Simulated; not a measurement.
Si (diamond structure, strained to I4_1/amd), r2SCAN with spin-orbit coupling, rigid bands: Condition of this run: uniaxial stress along [001] of -5.4 GPa (compression positive) (the target of the relaxation). band gap 0.48 eV, N_c = 1.99e19 cm⁻³ and N_v = 9.68e18 cm⁻³ at 300 K, conductivity masses along y (a = (0.00, 2.69, 2.83) Å; b = (2.69, 0.00, 2.83) Å; c = (2.69, 2.69, 0.00) Å) of 0.337 mₑ (electrons) and 0.254 mₑ (holes). Take k_BT = 0.02585 eV.

Q: Find the intrinsic carrier density and the intrinsic Fermi level.

A: n_i = √(N_c N_v) exp(−E_g/2k_BT) = 1.39e19 × exp(−9.28) = 1.3e15 cm⁻³. The level lies (k_BT/2) ln(N_v/N_c) = -9 meV from mid-gap (positive towards the conduction band). Each 0.1 eV added to the gap lowers n_i by a factor of 6.9.

Q: A film of it is 5 nm thick, with its normal along y. Estimate the confinement energies in an infinite well.

A: ħ²π²/(2m t²) = 0.376 eV·nm²/(m/mₑ × t²) gives 44.6 meV for electrons and 59.2 meV for holes, so the gap would widen to about 0.58 eV. Finite barriers and nonparabolic bands lower this, and with several valleys or bands the heaviest mass along the normal sets the lowest level, not this average.

Q: What built-in voltage has an abrupt junction with N_A = 1e16 and N_D = 1e17 cm⁻³, all dopants ionised?

A: V_bi = E_g/e − (k_BT/e) ln(N_c N_v/(N_A N_D)) = 0.48 − 0.02585 × 12.17 = 0.17 V. It follows the computed gap one for one.

Rigid, parabolic bands with the computed gap; masses take one relaxation time for all states. Geometry: cell and atoms relaxed with PBEsol.
